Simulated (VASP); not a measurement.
## SrTe: energy against strain

SrTe (rock salt, Fm-3m, 37.994 Å³/atom and stress up to 0.01 GPa in the relaxed cell, cube axes along x, y and z) under a strain ε along a cube axis (axis z), the other axes held. PBE in VASP (plane waves, PAW), 480 eV, 8×8×8 Γ-centred mesh, Gaussian smearing 0.05 eV; ions are relaxed, or left where forces stay under 0.02 eV/Å, within the symmetry of each cell.

Here s stands for strain and y for E less E0.

| strain (%) | E less E0 (meV/atom) |
|---|---|
| -1.50 | 2.22 |
| -1.00 | 0.98 |
| -0.50 | 0.25 |
| 0.00 | 0.00 |
| 0.50 | 0.19 |
| 1.00 | 0.80 |
| 1.50 | 1.80 |
| 3.00 | ? |

Fit y of the 7 rows that show it with a parabola. Least squares gives y = -0.003 - 0.1200·s + 0.8943·s². Residuals (row less fit): 0.031, -0.031, -0.031, 0.003, 0.029, 0.029, -0.029; standard error 0.037 (degrees of freedom: 4). Twice the quadratic coefficient over the volume, 2 × 0.8943 meV × 10⁴ × 0.1602 / 37.994 Å³, is the elastic constant C11 = 75 ± 1 GPa (± standard error of the fit, which holds the terms cut off).

Estimate the missing y (s = 3.00); what did the run itself give?

y = -0.003 - 0.1200 × 3.0 + 0.8943 × 3.0² = 7.686 meV/atom. The calculation gives 6.89 meV/atom, 0.796 meV/atom below the prediction (11.6 % of the range of y in the table). The row lies outside the fitted rows, so this is an extrapolation. From the scatter of the fitted rows alone, a prediction at this place has a standard error of 0.141 meV/atom, so the miss is 5.6 times that.

A polynomial of degree 3 through the 12 other runs of the series gives 6.85 there, so most of the miss is curvature that the fit leaves out. Spin-orbit coupling is left out, which can shift these values for the heavy elements here. Rows are the converged runs of the series near zero and its far end, less any whose ions stayed unrelaxed beside relaxed ones; series whose fitted rows scatter by over a few per cent of the range, as at a crossing or softening among them, aren't shown in this form. Most that stay on the fit to the last digits aren't either.
